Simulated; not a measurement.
O on the As site (O_As) in zinc-blende BAs: one set of geometries, relaxed with PBE, evaluated (PAW, plane waves to 420 eV, 500 eV under r2SCAN) with PBE, r2SCAN.

Details: 64-site cell; 2×2×2 shifted k-points; start: the As site; charged states image-corrected; finite-size errors of tenths of an eV; flagged in the runs: a strain field that reaches the edge of the cell.

```
quantity                                                                      PBE  r2SCAN
---------------------------------------------------------------------------  ----  ------
host gap (eV)                                                                1.20    1.39
ε(+1/0) above the VBM (eV)                                                   0.21    0.18
largest moment on one atom at charge +1 (μB)                                 0.00    0.00
neutral formation energy against rhombohedral As, O2 molecule in a box (eV)  1.08    1.23
largest moment on one atom at charge 0 (μB)                                  0.29    0.33
```

PBE narrows the gap by 0.19 eV against r2SCAN, the highest level run, and puts the (+1/0) level 0.03 eV higher above the valence-band maximum.

The program is a quantum-chemistry and plane-wave code.
